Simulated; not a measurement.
## Pressure series in Cd

Consider Cd in the hcp (Mg type) structure (space group P6_3/mmc, No. 194).

```xyz
2
Lattice="3.0161 0.0000 0.0000 -1.5080 2.6120 0.0000 0.0000 0.0000 5.8191" Properties=species:S:1:pos:R:3 pbc="T T T"
Cd     1.5080     0.8707     4.3643
Cd     0.0000     1.7413     1.4548
```

Cell and atoms are relaxed at each pressure.

All numbers come from PBE/PAW, no spin-orbit coupling.

Notes on the quantities. enthalpy: H = E + PV relative to the base's energy.

```tsv
variant	density	c/a ratio	enthalpy
base	8.14 g/cm³	1.929	–
pressure −2 GPa	7.64 g/cm³	(withheld)	-0.29 eV/atom
pressure −1 GPa	(withheld)	1.960	-0.15 eV/atom
pressure 0.9 GPa	8.33 g/cm³	1.897	+0.13 eV/atom
pressure 2.1 GPa	8.57 g/cm³	1.836	+0.29 eV/atom
pressure 4.5 GPa	8.92 g/cm³	1.815	+0.61 eV/atom
pressure 9 GPa	9.45 g/cm³	(withheld)	+1.18 eV/atom
pressure 15 GPa	10.05 g/cm³	1.714	+1.90 eV/atom
pressure 22.5 GPa	(withheld)	1.671	+2.74 eV/atom
pressure 30 GPa	11.11 g/cm³	1.660	+3.55 eV/atom
```

Problem. What belongs in the blanks?

Solution. 
- pressure −2 GPa, c/a ratio: 1.997
- pressure −1 GPa, density: 7.92 g/cm³
- pressure 9 GPa, c/a ratio: 1.791
- pressure 22.5 GPa, density: 10.64 g/cm³

Load acts through the strain it causes; cell and atoms are relaxed under it. No phonon test of stability was made. No other phases were tried under pressure.
